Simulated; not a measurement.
A periodic model of amorphous Hf22O44 on bcc Mo (110): The frame is taken from a snapshot of dynamics held at 1440 K (mean kinetic temperature of the stretch 1480 K), run with the CHGNet potential and a short-range wall. O atoms were pushed apart under 1.9 Å during the dynamics, to hinder bonds among them. The film was packed at a set density and make-up, and crystal atoms are held in the hot stages. The stretch lasted under a few ps.

```
Hf11Mo24O22
1.0
    9.48245     0.00000     0.00000
    0.00000     8.94014     0.00000
    0.00000     0.00000    19.76592
Mo Hf O
48 22 44
Direct
  0.96927   0.00627   0.01611
  0.16804   0.29235   0.00383
  0.99379   0.48966   0.99918
  0.15277   0.78152   0.02982
  0.35222   0.97696   0.01655
  0.50972   0.27153   0.01452
  0.34619   0.50625   0.02337
  0.50448   0.73265   0.01491
  0.62816   0.96791   0.01360
  0.83323   0.24648   0.02221
  0.69373   0.52843   0.03216
  0.84294   0.74608   0.00803
  0.16667   0.00000   0.12825
  0.00000   0.25000   0.12825
  0.16667   0.50000   0.12825
  0.00000   0.75000   0.12825
  0.50000   0.00000   0.12825
  0.33333   0.25000   0.12825
  0.50000   0.50000   0.12825
  0.33333   0.75000   0.12825
  0.83333   0.00000   0.12825
  0.66666   0.25000   0.12825
  0.83333   0.50000   0.12825
  0.66666   0.75000   0.12825
  0.00000   0.00000   0.24133
  0.16667   0.25000   0.24133
  0.00000   0.50000   0.24133
  0.16667   0.75000   0.24133
  0.33333   0.00000   0.24133
  0.50000   0.25000   0.24133
  0.33333   0.50000   0.24133
  0.50000   0.75000   0.24133
  0.66666   0.00000   0.24133
  0.83333   0.25000   0.24133
  0.66666   0.50000   0.24133
  0.83333   0.75000   0.24133
  0.18929   0.02165   0.36316
  0.00962   0.27075   0.34988
  0.19403   0.53688   0.35681
  0.00966   0.76057   0.33885
  0.52206   0.98939   0.35603
  0.36500   0.23860   0.35293
  0.47989   0.51782   0.35782
  0.36872   0.77371   0.35250
  0.82805   0.00497   0.34889
  0.62235   0.24966   0.35528
  0.88636   0.49126   0.34634
  0.70579   0.70548   0.35357
  0.12302   0.24967   0.71961
  0.70483   0.87941   0.51060
  0.59403   0.40869   0.54033
  0.06575   0.66812   0.76730
  0.90993   0.62307   0.53112
  0.59597   0.18088   0.84441
  0.87218   0.21141   0.49753
  0.23472   0.53521   0.61362
  0.84328   0.94056   0.81570
  0.82237   0.41564   0.66194
  0.32396   0.79333   0.48386
  0.89027   0.37835   0.85108
  0.58291   0.07692   0.65628
  0.26094   0.18590   0.54643
  0.43042   0.81609   0.83217
  0.16622   0.09488   0.86184
  0.69644   0.63057   0.81299
  0.55701   0.71084   0.65546
  0.26235   0.90495   0.67015
  0.29753   0.49568   0.88771
  0.42558   0.38576   0.74091
  0.90713   0.97771   0.64100
  0.87329   0.79417   0.60048
  0.62314   0.88085   0.60515
  0.39127   0.09147   0.62211
  0.81856   0.41113   0.55682
  0.02151   0.23906   0.80969
  0.11788   0.02582   0.61222
  0.80352   0.72539   0.45551
  0.16776   0.70726   0.67962
  0.06719   0.27272   0.52772
  0.99467   0.87784   0.73829
  0.70537   0.37022   0.77888
  0.59033   0.33574   0.63400
  0.87899   0.73068   0.83171
  0.37782   0.43273   0.54804
  0.46653   0.86359   0.72088
  0.48095   0.65492   0.90565
  0.25896   0.31626   0.64695
  0.84610   0.01423   0.45883
  0.35818   0.77133   0.59303
  0.21787   0.29423   0.90060
  0.80927   0.17146   0.87042
  0.72578   0.64104   0.69801
  0.99871   0.51322   0.61980
  0.00331   0.96781   0.87405
  0.63297   0.85148   0.83884
  0.12676   0.65337   0.51985
  0.21130   0.43036   0.75186
  0.49581   0.59364   0.77015
  0.04468   0.51810   0.89546
  0.36470   0.01947   0.86342
  0.23944   0.01782   0.48856
  0.78231   0.12648   0.58718
  0.23012   0.70300   0.83316
  0.51192   0.88791   0.47272
  0.93475   0.23231   0.67783
  0.39362   0.54035   0.66687
  0.74077   0.97849   0.71209
  0.53792   0.17872   0.74662
  0.45176   0.37125   0.85463
  0.62822   0.63771   0.55811
  0.61493   0.21506   0.47198
  0.95028   0.49541   0.75309
  0.72806   0.53273   0.89743
  0.22029   0.07536   0.75390
```

These are PBE, scalar-relativistic without spin-orbit coupling (plane waves to 420 eV, PAW) values and carry that method's errors. Sampling: a 2×2×1 Γ-centred mesh; Fermi-Dirac width 0.1 eV; no spin polarisation.

### Question
What static pressure (without the ions' kinetic part) does the frame have on this sampling and cutoff?

### Answer
1.28 GPa

### Question
Give the DFT forces beside those of the CHGNet potential, and the mean absolute difference of the components.

### Answer

| atom | Fx | Fy | Fz | Fx CHGNet | Fy CHGNet | Fz CHGNet |
|---|---|---|---|---|---|---|
| Mo1 | 1.42 | -0.05 | -0.38 | 0.80 | -0.07 | 0.02 |
| Mo2 | 0.87 | -1.51 | 0.40 | 0.28 | -1.90 | 1.20 |
| Mo3 | 1.48 | 0.48 | -0.23 | 0.63 | 0.86 | 0.50 |
| Mo4 | 0.96 | -1.55 | -1.97 | 0.33 | -1.08 | -1.16 |
| Mo5 | -0.97 | 1.47 | 0.09 | -0.86 | 1.57 | 0.13 |
| Mo6 | -0.33 | -1.04 | 0.83 | 0.04 | -0.86 | 0.94 |
| Mo7 | -0.81 | -0.44 | 1.44 | -0.46 | 0.24 | 0.42 |
| Mo8 | -1.02 | 0.79 | -2.34 | -0.57 | -0.21 | -0.89 |
| Mo9 | 2.35 | 1.52 | 0.40 | 1.65 | 1.68 | 0.37 |
| Mo10 | -0.43 | 0.15 | -0.74 | -0.40 | -0.25 | -0.28 |
| Mo11 | -1.79 | -2.50 | -3.95 | -0.98 | -1.17 | -2.11 |
| Mo12 | -0.58 | 1.36 | 1.31 | -0.05 | 0.84 | 1.00 |
| Mo13 | -0.13 | 0.99 | 0.18 | 0.03 | 0.61 | -0.30 |
| Mo14 | 0.23 | 0.22 | -0.49 | 0.37 | 0.07 | -0.42 |
| Mo15 | -0.30 | -0.12 | -0.54 | -0.28 | -0.11 | -0.47 |
| Mo16 | -0.56 | -0.13 | 0.05 | -0.51 | -0.16 | 0.03 |
| Mo17 | -0.22 | -0.03 | -0.10 | -0.08 | 0.22 | -0.15 |
| Mo18 | -0.17 | 0.00 | -1.04 | -0.16 | -0.15 | -0.78 |
| Mo19 | 0.41 | 0.21 | 1.32 | 0.14 | -0.11 | 0.62 |
| Mo20 | 0.22 | 0.32 | 0.54 | 0.10 | 0.05 | 0.19 |
| Mo21 | -0.40 | -0.24 | -0.47 | -0.23 | -0.17 | -0.42 |
| Mo22 | -0.18 | -0.29 | -0.48 | -0.16 | -0.30 | -0.45 |
| Mo23 | 1.46 | 0.09 | 1.57 | 1.02 | -0.03 | 0.74 |
| Mo24 | 0.27 | 0.62 | 0.70 | 0.19 | 0.43 | 0.08 |
| Mo25 | 0.31 | 0.83 | -0.08 | 0.25 | 0.47 | 0.44 |
| Mo26 | 0.40 | -0.03 | -0.02 | 0.21 | 0.08 | 0.37 |
| Mo27 | 1.19 | -0.17 | -1.65 | 0.94 | 0.01 | -0.98 |
| Mo28 | 0.56 | 0.52 | -0.16 | 0.60 | 0.33 | -0.11 |
| Mo29 | -0.21 | 0.43 | 0.29 | -0.19 | 0.07 | 0.35 |
| Mo30 | -0.24 | -0.12 | -0.88 | -0.04 | 0.16 | -0.40 |
| Mo31 | -0.02 | 0.04 | 0.55 | -0.08 | 0.00 | 0.40 |
| Mo32 | 0.59 | 0.01 | -0.32 | 0.46 | -0.07 | -0.09 |
| Mo33 | 0.43 | 0.01 | 0.31 | -0.02 | -0.13 | 0.41 |
| Mo34 | -0.04 | -0.06 | 0.38 | -0.23 | -0.08 | 0.26 |
| Mo35 | -0.16 | -0.44 | 0.15 | -0.06 | -0.23 | 0.44 |
| Mo36 | -0.07 | -0.16 | -0.79 | -0.32 | 0.09 | -0.33 |
| Mo37 | -0.20 | -0.29 | -0.22 | -0.33 | -0.37 | -0.75 |
| Mo38 | 1.53 | -1.86 | -0.03 | 1.28 | -1.87 | -0.08 |
| Mo39 | -0.38 | -0.89 | -0.04 | -0.22 | -0.94 | -0.48 |
| Mo40 | 0.69 | 0.27 | 2.18 | 0.75 | 0.55 | 1.08 |
| Mo41 | -0.02 | -0.49 | 0.64 | 0.15 | -0.10 | -0.59 |
| Mo42 | -2.98 | 0.50 | -0.34 | -2.33 | 0.49 | -0.02 |
| Mo43 | 1.30 | -0.24 | -0.74 | 0.80 | -0.49 | -0.24 |
| Mo44 | -1.96 | -1.11 | -1.89 | -1.11 | -0.31 | -0.74 |
| Mo45 | 1.32 | 0.02 | 0.65 | 0.43 | 0.42 | -0.10 |
| Mo46 | 2.90 | 1.11 | 1.95 | 2.72 | 0.75 | 1.09 |
| Mo47 | -2.85 | 0.52 | 1.99 | -2.35 | 0.50 | 1.26 |
| Mo48 | -1.15 | 1.43 | 0.62 | -0.58 | 0.65 | 0.06 |
| Hf49 | -2.28 | -0.26 | -1.77 | -1.51 | -0.16 | -1.69 |
| Hf50 | -1.50 | 0.58 | -0.34 | -1.11 | -0.05 | -0.14 |
| Hf51 | -2.37 | 0.23 | -1.84 | -2.35 | 0.23 | -1.38 |
| Hf52 | 0.35 | 0.91 | 1.37 | 0.22 | 0.87 | 1.00 |
| Hf53 | 3.73 | -1.15 | 1.71 | 3.19 | -1.02 | 1.77 |
| Hf54 | -0.40 | 2.54 | 0.84 | 0.18 | 2.09 | 0.37 |
| Hf55 | 0.55 | 1.90 | -0.33 | 0.43 | 1.91 | 0.40 |
| Hf56 | -3.72 | 0.49 | -3.27 | -3.24 | -0.07 | -3.11 |
| Hf57 | 0.50 | 0.85 | -1.78 | -0.07 | 1.32 | -0.80 |
| Hf58 | 1.01 | 1.08 | 2.53 | 1.18 | 1.06 | 1.98 |
| Hf59 | -2.33 | 0.93 | 2.47 | -2.06 | 0.58 | 1.78 |
| Hf60 | -0.71 | 1.18 | 0.01 | -1.16 | 1.15 | -0.01 |
| Hf61 | 1.40 | 1.41 | 0.17 | 1.16 | 1.31 | 0.30 |
| Hf62 | -1.31 | 1.99 | 1.59 | -1.08 | 2.06 | 1.35 |
| Hf63 | -2.10 | -1.37 | 0.02 | -1.49 | -0.86 | 0.26 |
| Hf64 | -0.04 | 0.62 | -0.30 | -0.16 | -0.03 | -0.58 |
| Hf65 | -1.86 | -2.43 | -0.91 | -1.50 | -1.95 | -0.82 |
| Hf66 | -2.11 | -2.64 | 0.42 | -1.83 | -2.38 | 0.29 |
| Hf67 | 0.24 | 1.17 | -0.92 | 0.24 | 1.03 | -0.68 |
| Hf68 | -1.22 | 2.30 | -0.15 | -0.45 | 2.45 | -0.09 |
| Hf69 | 0.92 | 2.09 | -0.88 | 0.86 | 1.72 | -0.54 |
| Hf70 | 1.24 | 2.18 | 3.25 | 0.98 | 1.94 | 2.71 |
| O71 | 0.18 | -2.01 | -3.80 | 0.33 | -1.50 | -3.05 |
| O72 | -0.24 | 3.32 | -0.47 | -0.13 | 3.12 | -0.43 |
| O73 | -0.67 | -1.51 | -0.78 | -0.35 | -1.65 | -0.51 |
| O74 | -1.62 | 0.01 | -1.94 | -1.88 | -0.14 | -1.47 |
| O75 | 1.75 | -1.55 | 0.26 | 1.50 | -0.94 | 0.22 |
| O76 | 0.13 | -0.35 | 1.11 | 0.15 | -0.46 | 1.18 |
| O77 | 0.18 | -0.83 | -0.01 | -0.16 | -0.81 | -0.14 |
| O78 | 0.06 | 0.44 | 0.64 | 0.16 | 0.60 | 0.54 |
| O79 | 0.17 | -0.93 | -0.49 | -0.07 | -1.14 | -0.60 |
| O80 | -0.42 | 1.22 | -0.70 | -0.43 | 0.62 | -0.63 |
| O81 | 0.75 | 0.75 | 1.17 | 0.71 | 0.85 | 0.90 |
| O82 | 1.34 | -0.79 | 1.12 | 1.39 | -0.69 | 0.83 |
| O83 | 1.20 | -0.35 | -0.50 | 1.20 | -0.44 | -1.11 |
| O84 | 0.34 | -1.19 | -2.09 | 0.53 | -1.04 | -1.88 |
| O85 | -1.76 | 1.34 | -0.01 | -1.60 | 1.14 | -0.09 |
| O86 | -1.39 | 0.97 | 0.22 | -1.96 | 0.81 | -0.43 |
| O87 | -0.79 | -1.00 | -0.98 | -0.82 | -0.87 | -0.68 |
| O88 | -0.22 | -1.11 | 0.06 | 0.17 | -0.96 | 0.51 |
| O89 | -0.78 | 0.35 | -0.65 | -0.98 | 0.53 | -0.66 |
| O90 | -1.15 | -1.69 | 1.08 | -0.56 | -1.35 | 0.47 |
| O91 | -3.42 | -1.30 | -0.27 | -3.21 | -0.96 | -0.56 |
| O92 | 1.54 | -1.82 | 0.78 | 1.36 | -1.63 | 0.83 |
| O93 | 0.04 | 0.27 | 0.71 | -0.01 | 0.20 | 0.84 |
| O94 | 0.84 | -0.21 | 1.57 | 1.00 | -0.10 | 0.97 |
| O95 | 1.92 | 1.76 | -0.44 | 1.63 | 0.71 | -0.69 |
| O96 | -0.02 | 0.38 | -0.19 | 0.05 | 0.63 | 0.12 |
| O97 | 2.10 | 1.94 | 2.88 | 1.63 | 2.01 | 2.61 |
| O98 | 0.16 | 0.96 | 1.27 | 0.28 | 0.65 | 1.23 |
| O99 | -0.44 | -0.55 | 0.49 | -0.12 | -0.61 | -0.17 |
| O100 | 1.69 | -0.64 | 0.13 | 1.51 | -0.61 | -0.18 |
| O101 | 0.43 | -2.70 | -1.86 | 0.57 | -2.58 | -0.69 |
| O102 | -0.67 | -1.78 | -0.67 | -0.49 | -1.25 | -0.54 |
| O103 | 0.76 | 0.15 | -0.30 | 0.62 | -0.26 | -0.36 |
| O104 | 0.70 | 0.35 | -0.34 | 0.16 | 0.04 | 0.41 |
| O105 | -0.80 | -0.54 | -0.04 | -0.94 | -0.35 | -0.18 |
| O106 | 4.08 | 1.02 | 1.36 | 3.61 | 1.13 | 1.41 |
| O107 | 1.35 | 0.55 | 1.36 | 1.15 | 0.55 | 0.77 |
| O108 | -1.54 | -0.63 | 0.80 | -1.41 | -0.56 | 0.41 |
| O109 | 1.83 | -2.74 | -2.06 | 1.06 | -1.93 | -2.20 |
| O110 | 0.40 | -1.76 | -0.81 | 0.48 | -1.68 | -0.77 |
| O111 | 0.94 | 1.85 | 0.75 | 1.24 | 2.04 | 1.29 |
| O112 | -1.85 | -1.48 | 0.36 | -1.30 | -1.01 | 0.24 |
| O113 | 1.26 | -1.44 | 0.61 | 1.24 | -1.69 | -0.09 |
| O114 | 0.93 | -1.45 | 0.14 | 0.70 | -1.61 | -0.14 |
(forces in eV/Å)
Mean absolute difference 0.308 eV/Å against an r.m.s. DFT component of 1.27 eV/Å.
